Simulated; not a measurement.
One structure in several materials: (110) film, 6 layers, bare, biaxial strain +3.0 %. Model cells with vacuum, each cut from its own PBE crystal and relaxed in the symmetry of the start; in-plane lattice held, smallest surface cell. Spin was allowed only where a name says so.

Candidates: KBr (rock salt); LiCl (rock salt); LiF (rock salt); LiH (rock salt). Spin-orbit coupling is left out.

Question: Order them by gap (lowest first) at the level PBE.

Answer: LiH (rock salt) (3.1 eV), KBr (rock salt) (3.8 eV), LiCl (rock salt) (5.3 eV), LiF (rock salt) (6.2 eV)
